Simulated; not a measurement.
Start from Na in the bcc (W type) structure (space group Im-3m, No. 229; a = 4.2220 Å).

The other end (x = 1) is Li in the bcc (W type) structure (space group Im-3m, No. 229): 21.03 Å³/atom, gap zero.

Calculations: r2SCAN, no SOC.

For the base:

The volume per atom is 37.63 Å³.

Modification: Li replaces 66.7 % of the Na, ordered in a cell of 3 atoms (starting symmetry P-3m1) and fully relaxed.

Tabulated Pauling electronegativity and covalent radius: Na 0.93, 1.66 Å; Li 0.98, 1.28 Å.

Starting cell:

```xyz
3
Lattice="-1.8796 1.8796 1.8796 -3.7591 -3.7591 0.0000 3.7591 0.0000 3.7591" Properties=species:S:1:pos:R:3 pbc="T T T"
Li     0.0000     0.0000     0.0000
Na     0.0000     0.0000     3.7591
Li    -1.8796    -1.8796     1.8796
```

Question: What happens to the mixing energy and volume per atom?

Answer: The mixing energy comes out as +0.05 eV/atom (to 0.01 eV only: unlike meshes or grids); the volume per atom drops by 11.10 Å³ (37.63 Å³ → 26.53 Å³).

Each cell is one ordered arrangement of few atoms, which overstates ordering effects compared with a random alloy. Whether these cells are dynamically stable was not tested.
